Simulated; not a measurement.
A 96-atom cell of C on the Hf site in monoclinic HfO2, charge −1, off equilibrium (a step of a relaxation). The numbers are results of PBE, PAW (plane waves to 420 eV), not measurements. 2×2×2 shifted k-points, spin-polarised from a moment of 1 μB. The relaxation began from the geometry relaxed at the charge before, with small random moves.

```
96
Lattice="10.323 0.000 0.003 0.000 10.424 0.000 -1.800 0.000 10.552" Properties=species:S:1:pos:R:3 pbc="T T T"
C      0.073     0.666     0.783
Hf     0.871     2.361     3.813
Hf     3.375     2.714     1.520
Hf     3.034     4.984     4.154
O     -0.445     0.912     4.498
O      0.066     1.554     1.668
O      1.474     3.845     5.159
O      1.860     3.913     2.514
O      2.447     1.392     2.913
O      2.944     1.440    -0.029
O      4.272     3.540     3.430
O      4.672     4.281     0.799
Hf     0.346     0.202     6.389
Hf    -0.017     2.451     9.020
Hf     2.597     2.811     6.810
Hf     2.099     4.979     9.483
O     -1.395     0.987    10.074
O     -0.930     1.567     7.285
O      0.497     3.899    10.453
O      0.985     3.914     7.820
O      1.487     1.256     7.982
O      1.922     1.328     5.417
O      3.333     3.501     8.710
O      3.808     4.305     6.070
Hf     1.250     5.423     1.114
Hf     0.843     7.639     3.728
Hf     3.395     8.078     1.521
Hf     2.970    10.224     4.160
O     -0.388     6.069     4.456
O      0.087     6.987     1.797
O      1.430     9.092     5.195
O      1.994     9.015     2.659
O      2.366     6.431     2.749
O      2.829     6.496     0.144
O      4.334     8.793     3.410
O      4.768     9.518     0.826
Hf     0.357     5.445     6.363
Hf    -0.082     7.589     9.038
Hf     2.584     8.043     6.831
Hf     2.057    10.224     9.480
O     -1.326     6.118     9.758
O     -0.865     6.908     7.110
O      0.680     8.973    10.344
O      0.998     9.143     7.797
O      1.474     6.462     8.041
O      1.943     6.553     5.399
O      3.382     8.719     8.696
O      3.800     9.489     6.035
Hf     6.416     0.237     1.103
Hf     5.946     2.387     3.741
Hf     8.544     2.893     1.519
Hf     8.255     4.951     4.174
O      4.755     0.903     4.467
O      5.210     1.702     1.834
O      6.643     3.868     5.153
O      7.058     3.976     2.511
O      7.558     1.286     2.746
O      7.972     1.372     0.090
O      9.433     3.449     3.355
O      9.829     4.309     0.803
Hf     5.500     0.208     6.328
Hf     5.038     2.386     9.007
Hf     7.772     2.806     6.837
Hf     7.314     4.974     9.453
O      3.900     0.850     9.735
O      4.309     1.705     7.101
O      5.680     3.872    10.426
O      6.179     3.919     7.789
O      6.622     1.234     8.025
O      7.097     1.332     5.399
O      8.515     3.474     8.738
O      9.010     4.234     6.051
Hf     6.349     5.438     1.093
Hf     5.966     7.610     3.732
Hf     8.607     7.963     1.605
Hf     8.217    10.216     4.184
O      4.744     6.128     4.474
O      5.183     6.920     1.848
O      6.624     9.068     5.154
O      7.076     9.167     2.509
O      7.578     6.501     2.744
O      7.955     6.534     0.127
O      9.398     8.705     3.472
O      9.871     9.871     0.908
Hf     5.531     5.405     6.362
Hf     5.047     7.558     9.007
Hf     7.762     8.010     6.790
Hf     7.154    10.163     9.326
O      3.818     6.109     9.754
O      4.299     6.887     7.125
O      5.834     9.055    10.437
O      6.144     9.123     7.774
O      6.651     6.462     8.035
O      7.117     6.534     5.380
O      8.538     8.768     8.766
O      8.948     9.506     6.072
```

Question: Which atoms (counted from 1) feel the largest forces, and how much energy is released by the end of this relaxation?

Answer: 
```json
[
 {"atom": "C1", "Fx": "0.46", "Fy": "-2.13", "Fz": "-1.85", "size (eV/Å)": "2.86"},
 {"atom": "O6", "Fx": "-0.50", "Fy": "1.41", "Fz": "1.73", "size (eV/Å)": "2.28"},
 {"atom": "Hf28", "Fx": "1.01", "Fy": "-1.00", "Fz": "-0.76", "size (eV/Å)": "1.61"},
 {"atom": "Hf27", "Fx": "1.28", "Fy": "0.62", "Fz": "0.31", "size (eV/Å)": "1.45"},
 {"atom": "Hf88", "Fx": "1.10", "Fy": "-0.03", "Fz": "0.72", "size (eV/Å)": "1.32"},
 {"atom": "Hf14", "Fx": "-0.12", "Fy": "-1.12", "Fz": "0.30", "size (eV/Å)": "1.17"}
]
```
Relaxation lowers the energy by 1.07 eV.
